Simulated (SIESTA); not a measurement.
Troubleshooting SIESTA: a failed run on Mg (P6_3/mmc, 2 atoms in the cell). The aim is a self-consistent single point with DFT, LDA PW92, numerical atomic orbitals DZP, PseudoDojo LDA standard norm-conserving potentials (rewritten from UPF to PSML).

Cell that was meant: a = 3.1974 Å, b = 3.1974 Å, c = 5.1823 Å, α = 90.00°, β = 90.00°, γ = 120.00°.

Part of the input:

```

XC.functional                LDA
XC.authors                   PW92
PAO.BasisSize                DZVP
PAO.EnergyShift              0.005 Ry
MeshCutoff                   400 Ry
%block kgrid.MonkhorstPack
```

Output (repeated stretches shortened):

```
reinit: Reading from file input.fdf

reinit: System Name: Mg
reinit: System Label: Mg

size_name: Incorrect basis-size option specified, active options are:
  SZ or MINIMAL
  SZP, SZSP, SZ1P, SZP1
  DZ
  DZP, DZSP, DZP1, DZ1P or STANDARD
  DZDP, DZP2, DZ2P
  TZ
  TZP, TZSP, TZP1, TZ1P
  TZDP, TZP2, TZ2P
  TZTP, TZP3, TZ3P

Stopping Program from Node:    0
Stopping Program from Node:    0
```

Read the log: what does the program object to, and what is the fix?

The fault is a value that the program does not know. The key takes a closed list of words, and names differ between codes. To fix it, use one of the words that the key accepts. The program stopped before any SCF iteration.

An input that runs soundly differs in these lines (not the only fix; some lines may just follow from the change or write a value another way):
```diff
-PAO.BasisSize                DZVP
+PAO.BasisSize                DZP
```

With that input, the run converged in 7 iterations: free energy E − TS -3224.8842 eV; Fermi level (on the code's own zero) -3.38 eV; pressure 0.91 GPa (DFT, LDA PW92, numerical atomic orbitals DZP, PseudoDojo LDA standard norm-conserving potentials (rewritten from UPF to PSML)).

On the sound input: the starting cell comes from a database of computed structures (which also holds hypothetical and non-ambient phases and stackings), without a prior relaxation at this level. Its lattice was rescaled by a random factor within 2.5 % of one. Values carry the incompleteness of an atom-centred basis.
